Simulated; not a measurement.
Step 5 of the relaxation of Al on the Hf site + 1 H in monoclinic HfO2, charge 0: positions (Å) and forces (eV/Å). The numbers are results of PBE, PAW (plane waves to 420 eV), not measurements. 2×2×2 shifted k-points, no spin polarisation. The relaxation began from host sites, with small random moves. Other starts of this defect can end lower.

```
97
Lattice="10.3230 0.0000 0.0034 0.0000 10.4240 0.0000 -1.8001 0.0000 10.5525" Properties=species:S:1:pos:R:3:forces:R:3 pbc="T T T"
Al     1.4227    -0.2219     0.8374   -0.3920    0.0399   -0.2150
Hf     0.7912     2.3950     3.7435   -0.0121   -0.0595   -0.0495
Hf     3.4152     2.7533     1.5515   -0.0111   -0.1485    0.0076
Hf     3.0339     4.9946     4.1743   -0.0111   -0.0540   -0.0159
O     -0.4302     0.9194     4.4950    0.0101    0.0576    0.0006
O     -0.1111     1.8340     1.8555    0.2742   -0.5060   -0.3295
O      1.4377     3.8767     5.1576    0.0252    0.0063   -0.0096
O      1.8570     3.9530     2.5161    0.0092    0.0534    0.0047
O      2.3083     1.3010     2.7880    0.2383    0.2670    0.2736
O      2.8152     1.1853     0.1763   -0.0289   -0.0244    0.1143
O      4.1849     3.4709     3.4491    0.0379    0.0679    0.0117
O      4.6546     4.2984     0.8118    0.0092    0.0559   -0.0154
Hf     0.3497     0.2202     6.3715   -0.0165    0.0051   -0.0041
Hf    -0.1136     2.3232     9.0716    0.0955    0.0834   -0.1013
Hf     2.5776     2.8339     6.8274    0.0340    0.0030   -0.0182
Hf     2.1240     4.9607     9.4674    0.0632    0.0015    0.0613
O     -1.2801     0.8743     9.9461   -0.0438    0.0109    0.2054
O     -0.8779     1.6628     7.1803   -0.0190   -0.0360    0.0288
O      0.5318     3.7988    10.4456   -0.0124   -0.0082    0.0112
O      0.9979     3.9380     7.8042   -0.0540   -0.0247    0.0167
O      1.4847     1.2655     8.0542   -0.0169    0.0003    0.0707
O      1.9171     1.3541     5.4123   -0.0365   -0.0408    0.0697
O      3.3420     3.4936     8.7206    0.0087   -0.0007   -0.0107
O      3.7813     4.3228     6.0816   -0.0121   -0.0062    0.0113
Hf     1.2224     5.4198     1.1046    0.0408    0.0499    0.0283
Hf     0.7930     7.6069     3.7151    0.0080   -0.0504    0.0870
Hf     3.5037     8.0095     1.5285   -0.0208    0.1280    0.0086
Hf     3.0121    10.2343     4.1176   -0.0640   -0.0072   -0.0529
O     -0.4001     6.1180     4.4791   -0.0127    0.0184   -0.0156
O      0.0499     6.9325     1.8305    0.0117   -0.0299   -0.0175
O      1.4544     9.1029     5.0932   -0.0222   -0.0113   -0.0251
O      1.9329     9.1962     2.3763    0.0326    0.1890   -0.0026
O      2.3850     6.4774     2.7524   -0.0238    0.0577    0.0060
O      2.8199     6.5133     0.1156   -0.0140   -0.0133    0.0105
O      4.2249     8.7129     3.4343   -0.0165   -0.0132   -0.0386
O      4.7149     9.4939     0.7749    0.0092   -0.0560    0.0067
Hf     0.3538     5.4290     6.3726    0.0350   -0.0014    0.0424
Hf    -0.1046     7.5469     8.9748    0.0263    0.0017    0.0201
Hf     2.6026     8.0446     6.7893    0.0170    0.0364    0.0227
Hf     2.1677    10.1981     9.4362   -0.0420    0.0631    0.0494
O     -1.3063     6.0802     9.7388   -0.0192   -0.0084   -0.0280
O     -0.8682     6.9180     7.1054   -0.0197   -0.0019   -0.0207
O      0.5684     9.0229    10.3704    0.0212   -0.0922   -0.0400
O      1.0178     9.1500     7.7580    0.0064   -0.0106   -0.0203
O      1.4837     6.4624     8.0246   -0.0076   -0.0019   -0.0040
O      1.9370     6.5618     5.3890   -0.0235    0.0041   -0.0026
O      3.3650     8.7181     8.6938    0.0065   -0.0541    0.0022
O      3.7747     9.5389     6.0593    0.0102   -0.0060   -0.0019
Hf     6.3920     0.2342     1.1192   -0.0160    0.0053    0.0043
Hf     5.9151     2.3907     3.7709    0.0080    0.0340    0.0059
Hf     8.4940     2.9225     1.5612    0.0653    0.0419    0.1158
Hf     8.1868     5.0132     4.2024    0.0009   -0.0300   -0.0431
O      4.7313     0.8963     4.4878    0.0568   -0.0075    0.0182
O      5.1715     1.6962     1.8572    0.0130    0.0018   -0.0211
O      6.6042     3.8729     5.1825    0.0015   -0.0063   -0.0207
O      6.9733     3.9994     2.5530    0.0399   -0.0240   -0.0010
O      7.4961     1.3027     2.7887    0.0145   -0.0267   -0.0033
O      7.9783     1.3792     0.1551    0.0160   -0.0606    0.0026
O      9.3497     3.5189     3.4518   -0.0183    0.0520   -0.0233
O      9.7797     4.3734     0.8253    0.0274   -0.0537   -0.0027
Hf     5.4904     0.2131     6.3889   -0.0109    0.0150   -0.0076
Hf     5.0611     2.3781     9.0210   -0.0084    0.0459    0.0039
Hf     7.7512     2.8200     6.8453    0.0065   -0.0074   -0.0171
Hf     7.2887     4.9882     9.4635   -0.0338    0.0106    0.0190
O      3.8658     0.8888     9.7588   -0.0235   -0.0034    0.0072
O      4.3057     1.7117     7.1296    0.0012    0.0010   -0.0030
O      5.6570     3.9002    10.4407    0.0212   -0.0144   -0.0496
O      6.1652     3.9444     7.8111   -0.0018   -0.0214   -0.0041
O      6.6543     1.2582     8.0767    0.0109   -0.0321    0.0062
O      7.0727     1.3382     5.4269    0.0151    0.0251    0.0267
O      8.4866     3.4586     8.7668    0.0174   -0.0326   -0.0040
O      8.9505     4.3155     6.1048   -0.0111   -0.0155   -0.0080
Hf     6.3644     5.4595     1.0934   -0.0240   -0.0595    0.0191
Hf     5.9593     7.6078     3.7513    0.0002   -0.0389   -0.0184
Hf     8.6753     8.0746     1.5459    0.0715    0.0494   -0.0021
Hf     8.1947    10.2240     4.1845   -0.0256   -0.0417    0.0063
O      4.7612     6.0982     4.4731   -0.0004    0.0020    0.0293
O      5.2046     6.9282     1.8617    0.0174   -0.0233    0.0143
O      6.6058     9.0909     5.1614    0.0115    0.0250   -0.0160
O      7.0680     9.1819     2.5235   -0.0066    0.0020   -0.0123
O      7.5543     6.5059     2.7708   -0.0189   -0.0174    0.0180
O      7.9735     6.5741     0.1257    0.0114    0.0122   -0.0074
O      9.4007     8.7205     3.4487   -0.0255    0.0402   -0.0300
O      9.9664     9.5489     0.8367   -0.0217   -0.2159   -0.0210
Hf     5.5052     5.4288     6.3846    0.0001    0.0122   -0.0268
Hf     5.0693     7.5994     9.0185   -0.0264   -0.0143   -0.0184
Hf     7.7377     8.0577     6.8211    0.0465   -0.0385   -0.0169
Hf     7.3328    10.2054     9.5050   -0.1394   -0.0890   -0.0852
O      3.8242     6.1226     9.7549   -0.0070   -0.0246   -0.0030
O      4.3134     6.9256     7.1165    0.0070   -0.0068    0.0196
O      5.7759     9.1080    10.4533   -0.0138    0.0112   -0.0364
O      6.1602     9.1530     7.7989    0.0041    0.0053    0.0466
O      6.6449     6.4778     8.0478    0.0030   -0.0128   -0.0031
O      7.0864     6.5628     5.4142   -0.0153    0.0142    0.0124
O      8.5184     8.7268     8.7182   -0.0044    0.0414   -0.0221
O      8.9512     9.5284     6.0719    0.0095   -0.0061   -0.0145
H      0.0777     1.3724     0.9961   -0.1231    0.5445    0.0382
```

The cell's energy here lies 0.46 eV above the relaxed end, reached after 22 steps.
